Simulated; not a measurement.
## Short convergence ladders for the (001) slab of W2C (cut from a parent of space group no. 164; 6 atoms in the cell)

```
CELL_PARAMETERS angstrom
      3.06084     0.00000     0.00000
     -1.53042     2.65076     0.00000
      0.00000     0.00000    21.03081
ATOMIC_POSITIONS crystal
  W  0.33333 0.66667 0.33285
  W  0.66667 0.33333 0.44537
  C  0.00000 0.00000 0.38911
  W  0.33333 0.66667 0.55463
  W  0.66667 0.33333 0.66716
  C  0.00000 0.00000 0.61089
```

Base method: PBE (plane waves, PAW).

Base settings: basis.ecutwfc = 420 eV; kpoints.mp_grid.grid = 11 11 1; hamiltonian.xc = pbe; hamiltonian.pseudopotentials = {kind: paw} (the program's default PAW files); scf.occupations.method = fermi_dirac; scf.occupations.width = 0.1 eV.

The count of work is k-points × plane waves × bands × iterations; it is no time. Core times come from one kind of shared machine, to one figure; runs under 30 s give none.

**The plane-wave cutoff**

The mesh stays at the base's, so the ladder's end is converged at best in this setting alone.

Only quantities that move along the ladder and can be compared are tabulated.

| basis.ecutwfc | free energy less the last step's (meV/atom) | largest difference of a force vector from the last step's (eV/Å) | count of work / last |
|---|---|---|---|
| 210 eV | 2026.82 | 0.231 | 0.15 |
| 250 eV | 498.47 | 0.150 | 0.16 |
| 295 eV | 95.29 | 0.019 | 0.21 |
| 355 eV | 12.07 | 0.007 | 0.28 |
| 420 eV | 2.16 | 0.002 | 0.35 |
| 505 eV | 0.38 | 0.001 | 0.47 |
| 630 eV | 0.12 | 0.000 | 0.66 |
| 840 eV | 0.00 | 0.000 | 1.0 |

Coarsest basis.ecutwfc that holds the forces within 0.005 eV/Å of the last step, with all finer ones: 420 eV, at 0.35 of the last step's count of work; the step before is off by 0.007 eV/Å.

Coarsest basis.ecutwfc that holds the free energy within 5 meV/atom of the last step, with all finer ones: 420 eV, at 0.35 of the last step's count of work; the step before is off by 12 meV/atom.

**The depth of the relaxed slab**

On the (001) slab of W2C (cut from a parent of space group no. 164; 3 atoms in the cell), and deeper slabs.

In this ladder: relax = atoms; relax.f_tol = 0.02 eV/Å.

Surface energy = (E_slab − N e_bulk)/2A, with e_bulk from the bulk crystal on its finest mesh (776 k-points); errors per atom of slab and bulk, whose meshes differ, grow with N.

The mesh stays at the base's, so the ladder's end is converged at best in this setting alone.

Only quantities that move along the ladder and can be compared are tabulated.

```tsv
atoms	surface energy (J/m²)	relaxation steps	core time / last (rough)
3	3.065	4	–
9	2.915	5	0.5
12	2.881	5	0.8
15	2.893	5	1
```

Smallest size that holds the surface energy within 0.05 J/m² of the last step, with all finer ones: 9; the step before is off by 0.17 J/m².

On the base run: the starting cell comes from a database of computed structures (which also holds hypothetical and non-ambient phases and stackings), without a prior relaxation at this level. The slab is cut from that crystal, and its faces are unrelaxed. Its lattice was rescaled by up to half a per cent. Spin polarisation is off.

Keys are those of the program.
